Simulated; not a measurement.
System: zinc-blende ZnO (metastable phase). Method: PBE0 (plane waves, PAW).

Numerical settings: plane-wave cutoff 460 eV, 8×8×8 k mesh, Fermi–Dirac smearing 0.01 eV, scalar-relativistic PAW data made under PBE.

Pressure at four volumes; x = ln(V/11.891 Å³). One pressure is withheld.

| V (Å³/atom) | x | P (GPa) |
|---|---|---|
| 11.296 | -0.0513 | ? |
| 11.594 | -0.0253 | 4.21 |
| 11.891 | 0.0000 | 0.26 |
| 12.485 | 0.0487 | -6.22 |

Problem. Pass a parabola P(x) through the three rows shown, estimate the bulk modulus and its pressure derivative near zero pressure, and predict the withheld pressure.

Solution. Slopes between the rows: (0.26 − (4.21))/(0.0000 − (-0.0253)) = -156.13 and (-6.22 − (0.26))/(0.0487 − (0.0000)) = -133.06 GPa. Their difference over the span 0.0740 is c = 23.07/0.0740 = 311.8 GPa, so P(x) = 4.21 + (-156.13)(x − (-0.0253)) + 311.8 (x − (-0.0253))(x − (0.0000)). At the middle row B = −dP/dx = −[-156.13 + 311.8 × 0.0253] = 148.2 GPa, and B′ = dB/dP = 2c/B = 4.2. At x = -0.0513 the parabola gives 8.69 GPa; the run gives 8.71 GPa. The Birch–Murnaghan fit to the energies at all volumes has B0 = 146 GPa and B′ = 4.3.

Note: the relaxation could not lower the start's symmetry, so the cell can be a saddle point above a distorted one.

The program is a code for electronic structure.
